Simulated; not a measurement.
Consider KNbO₃ in the cubic perovskite structure (space group Pm-3m, No. 221; a = 3.986 Å).

The change: every lattice vector is stretched by 1.32 %, atoms relaxed at fixed cell.

Calculations: PBEsol, without spin-orbit coupling.

Base, band edges from the VBM (valence, conduction): M -0.04, 4.27; R 0.00, 5.46; X -0.85, 1.65; Γ -0.65, 1.53 eV.

Give the band edges at the high-symmetry points of the new zone, measured from its valence-band maximum.


| point | valence edge (eV) | conduction edge (eV) |
|---|---|---|
| Γ | -0.66 | 1.45 |
| X | -0.85 | 1.56 |
| M | -0.04 | 4.04 |
| R | 0.00 | 5.15 |

The gap is 1.45 eV, indirect, R → Γ.

The cells carry an imposed strain or load. No phonon test of stability was made. Many cubic perovskites are stable only at high temperature; tilts and polar distortions were not tested. This is not the structure that KNbO3 has at room temperature and ambient pressure.
